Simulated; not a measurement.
AlN (P6_3mc), PBE with spin-orbit coupling, rigid bands: Condition of this run: biaxial stress in the c plane of -13.5 GPa (compression positive) (the target of the relaxation). band gap 3.48 eV, N_c = 3.85e18 cm⁻³ and N_v = 3.79e19 cm⁻³ at 300 K, conductivity masses along z (a = (3.22, 0.00, 0.00) Å; b = (-1.61, 2.79, 0.00) Å; c = (0.00, 0.00, 4.86) Å) of 0.301 mₑ (electrons) and 0.330 mₑ (holes). Take k_BT = 0.02585 eV.

**Question.** Find the intrinsic carrier density and the intrinsic Fermi level.

**Answer.** n_i = √(N_c N_v) exp(−E_g/2k_BT) = 1.21e19 × exp(−67.31) = 7.1e-11 cm⁻³. The level lies (k_BT/2) ln(N_v/N_c) = 30 meV from mid-gap (positive towards the conduction band). Each 0.1 eV added to the gap lowers n_i by a factor of 6.9.

**Question.** A film of it is 5 nm thick, with its normal along the direction named. Estimate the confinement energies in an infinite well.

**Answer.** ħ²π²/(2m t²) = 0.376 eV·nm²/(m/mₑ × t²) gives 50.0 meV for electrons and 45.6 meV for holes, so the gap would widen to about 3.58 eV. Finite barriers and nonparabolic bands lower this, and with several valleys or bands the heaviest mass along the normal sets the lowest level, not this average.

**Question.** What thermal injection velocity √(2k_BT/πm) limits a ballistic channel along the direction named?

**Answer.** 9.81e6 cm/s for electrons and 9.37e6 cm/s for holes, a ratio of √(m_h/m_e) = 1.05, for dilute carriers.

Rigid, parabolic bands with the computed gap; masses take one relaxation time for all states. Geometry: cell and atoms relaxed with PBEsol.
